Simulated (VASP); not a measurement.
# TaC: energy against strain

TaC (rock salt, Fm-3m, 11.229 Å³/atom and stress up to 0.03 GPa in the relaxed cell, cube axes along x, y and z) under a strain ε along a cube axis (axis z), the other axes held. PBE in VASP (plane waves, PAW), 600 eV, 18×18×18 Γ-centred mesh, Methfessel-Paxton smearing 0.10 eV; ions are relaxed, or left where forces stay under 0.02 eV/Å, within the symmetry of each cell.

Here s stands for strain and y for E less E0.

| strain (%) | E less E0 (meV/atom) |
|---|---|
| -1.50 | 5.60 |
| -1.00 | 2.47 |
| -0.50 | 0.63 |
| 0.00 | 0.00 |
| 0.50 | 0.54 |
| 1.00 | 2.20 |
| 1.50 | 4.94 |
| 3.00 | ? |

The 7 complete rows are fitted with a parabola, y against s. Least squares gives y = -0.002 - 0.1864·s + 2.3424·s². Residuals (row less fit): 0.052, -0.057, -0.047, 0.002, 0.050, 0.046, -0.049; standard error 0.061 (degrees of freedom: 4). Twice the quadratic coefficient over the volume, 2 × 2.3424 meV × 10⁴ × 0.1602 / 11.229 Å³, is the elastic constant C11 = about 670 GPa.

**Question.** Estimate the missing y (s = 3.00); what did the run itself give?

**Answer.** y = -0.002 - 0.1864 × 3.0 + 2.3424 × 3.0² = 20.520 meV/atom. The calculation gives 19.34 meV/atom, 1.180 meV/atom below the prediction (6.1 % of the range of y in the table). The row lies outside the fitted rows, so this is an extrapolation. From the scatter of the fitted rows alone, a prediction at this place has a standard error of 0.235 meV/atom, so the miss is 5.0 times that.

A polynomial of degree 3 through the 12 other runs of the series gives 19.08 there, so most of the miss is curvature that the fit leaves out. In a metal these values are sensitive to mesh and smearing; energies are taken to zero smearing, stresses follow the free energy. For TaC: the electron count is odd and the run is not spin-polarised, which forces a metal. Rows are the converged runs of the series near zero and its far end, less any whose ions stayed unrelaxed beside relaxed ones; series whose fitted rows scatter by over a few per cent of the range, as at a crossing or softening among them, aren't shown in this form. Most that stay on the fit to the last digits aren't either.
